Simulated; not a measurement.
Starting geometry of a relaxation of a model of amorphous Al20O24F12, as a machine-learned potential (CHGNet) left it. It is a model cell: composition and starting density were chosen by hand, and all elements were melted together.

```yaml
crystal:
  lattice:
    - [8.54434, 0.00000, 0.00000]
    - [0.00000, 8.54434, 0.00000]
    - [0.00000, 0.00000, 8.54434]
  atoms:
    - { symbol: Al, position: [0.08421, 0.29107, 0.47671] }
    - { symbol: Al, position: [0.91059, 0.99615, 0.32407] }
    - { symbol: Al, position: [0.53548, 0.99956, 0.26171] }
    - { symbol: Al, position: [0.46486, 0.18741, 0.57447] }
    - { symbol: Al, position: [0.74430, 0.30857, 0.34538] }
    - { symbol: Al, position: [0.27950, 0.52406, 0.04960] }
    - { symbol: Al, position: [0.76724, 0.98910, 0.97038] }
    - { symbol: Al, position: [0.86490, 0.17223, 0.66966] }
    - { symbol: Al, position: [0.40682, 0.98421, 0.89105] }
    - { symbol: Al, position: [0.35673, 0.83488, 0.52000] }
    - { symbol: Al, position: [0.81950, 0.66643, 0.84487] }
    - { symbol: Al, position: [0.96128, 0.83904, 0.65619] }
    - { symbol: Al, position: [0.19803, 0.14239, 0.14641] }
    - { symbol: Al, position: [0.08440, 0.82655, 0.02359] }
    - { symbol: Al, position: [0.92907, 0.57882, 0.22056] }
    - { symbol: Al, position: [0.22459, 0.29682, 0.81385] }
    - { symbol: Al, position: [0.80177, 0.34500, 0.99067] }
    - { symbol: Al, position: [0.42817, 0.63996, 0.77226] }
    - { symbol: Al, position: [0.57724, 0.62078, 0.13737] }
    - { symbol: Al, position: [0.41068, 0.46644, 0.42566] }
    - { symbol: O, position: [0.89891, 0.99805, 0.54317] }
    - { symbol: O, position: [0.87495, 0.30199, 0.50206] }
    - { symbol: O, position: [0.77003, 0.86820, 0.80495] }
    - { symbol: O, position: [0.83161, 0.17058, 0.88918] }
    - { symbol: O, position: [0.72584, 0.09943, 0.28588] }
    - { symbol: O, position: [0.19844, 0.31155, 0.02858] }
    - { symbol: O, position: [0.23124, 0.97850, 0.01560] }
    - { symbol: O, position: [0.40867, 0.51400, 0.22611] }
    - { symbol: O, position: [0.47232, 0.00619, 0.47037] }
    - { symbol: O, position: [0.92911, 0.94802, 0.10504] }
    - { symbol: O, position: [0.43695, 0.67170, 0.98968] }
    - { symbol: O, position: [0.41201, 0.63174, 0.54898] }
    - { symbol: O, position: [0.28591, 0.49379, 0.82478] }
    - { symbol: O, position: [0.56558, 0.32974, 0.44833] }
    - { symbol: O, position: [0.08092, 0.13312, 0.31826] }
    - { symbol: O, position: [0.39832, 0.84648, 0.73756] }
    - { symbol: O, position: [0.02828, 0.76048, 0.83945] }
    - { symbol: O, position: [0.56520, 0.99562, 0.03217] }
    - { symbol: O, position: [0.07082, 0.23224, 0.69159] }
    - { symbol: O, position: [0.77984, 0.64005, 0.05635] }
    - { symbol: O, position: [0.29048, 0.31463, 0.50611] }
    - { symbol: O, position: [0.87555, 0.36671, 0.17898] }
    - { symbol: O, position: [0.10736, 0.63712, 0.11204] }
    - { symbol: O, position: [0.38031, 0.16167, 0.77564] }
    - { symbol: F, position: [0.87142, 0.65987, 0.61948] }
    - { symbol: F, position: [0.72166, 0.54709, 0.32315] }
    - { symbol: F, position: [0.88986, 0.46289, 0.84684] }
    - { symbol: F, position: [0.59645, 0.79825, 0.25881] }
    - { symbol: F, position: [0.06774, 0.48775, 0.37614] }
    - { symbol: F, position: [0.60499, 0.38469, 0.02139] }
    - { symbol: F, position: [0.63133, 0.58271, 0.77087] }
    - { symbol: F, position: [0.31027, 0.84127, 0.31244] }
    - { symbol: F, position: [0.92685, 0.77203, 0.33459] }
    - { symbol: F, position: [0.14917, 0.83374, 0.56081] }
    - { symbol: F, position: [0.65365, 0.16003, 0.66969] }
    - { symbol: F, position: [0.39150, 0.15048, 0.21833] }
```

All values below come from PBE, scalar-relativistic without spin-orbit coupling (plane waves to 420 eV, PAW). Sampling: one k-point at (1/4, 1/4, 1/4); Fermi-Dirac width 0.02 eV; no spin polarisation. The cell may change its volume, not its shape.

Cut-offs for bonds: Al-Al 2.66 Å, Al-O 2.20 Å, Al-F 2.22 Å, O-O 1.58 Å, O-F 1.48 Å, F-F 1.37 Å. Two cations that share two anions don't count as bonded, nor two that share one unless they lie closer than Al-Al 2.59 Å.

Q: What does the relaxation do?

A: The energy falls by 1 meV/atom in 7 steps, and the largest force component goes from 0.34 to 0.009 eV/Å. Self-consistency was reached. The volume changes by -0.3 %, to 622.1 Å³ (the energy change holds a step of up to some meV/atom where a fresh plane-wave basis is taken at the new cell). Stress components of up to 2.1 GPa stay. Mean coordination at one set of cut-offs (metal atoms count anions alone where O, N, F or Cl are present): Al 4.75 to 4.75, O 3.00 to 3.00, F 1.92 to 1.92.

Q: Which 12 atoms move most, and how (Å, apart from the cell's own change and a common shift)?

A: 
```tsv
atom	dx	dy	dz
F52	-0.06	-0.06	0.00
F50	0.02	-0.07	0.00
F47	0.05	-0.01	0.04
Al3	0.02	0.05	-0.02
F56	0.00	0.05	-0.01
F51	-0.01	-0.05	0.01
F45	0.00	-0.05	0.02
O29	-0.04	0.01	-0.04
O39	0.01	-0.04	0.01
Al5	0.01	0.04	0.02
O22	0.00	0.03	0.03
Al19	0.00	0.04	0.01
```
